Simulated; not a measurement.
Base system: BaZrO₃ in the cubic perovskite structure (space group Pm-3m, No. 221).

```
BaZrO3
1.0
    4.18064     0.00000     0.00000
    0.00000     4.18064     0.00000
    0.00000     0.00000     4.18064
Ba Zr O
1 1 3
Cartesian
  0.00000   0.00000   0.00000
  2.09032   2.09032   2.09032
  2.09032   0.00000   2.09032
  0.00000   2.09032   2.09032
  2.09032   2.09032   0.00000
```

Cartesian axes are those of the cell as printed.

The values are results of PBEsol (PAW; 420 eV plane waves; without spin-orbit coupling), not measurements.

Modification: uniaxial strain ε_zz = −1.20 %, all other strain components held at zero, atoms relaxed at fixed cell.

Task: Predict the stress tensor and what it implies for the stiffness.

Result: Stress of the strained cell less that of the base (GPa, compression positive):
```
   1.02    0.00    0.00
   0.00    1.02    0.00
   0.00    0.00    4.14
```

Then −Δσ_ii/ε with ε = -0.0120 gives relaxed-ion elastic constants: C33 ≈ 345 GPa, C13 ≈ 85 GPa and C23 ≈ 85 GPa.

No phonon test of stability was made.
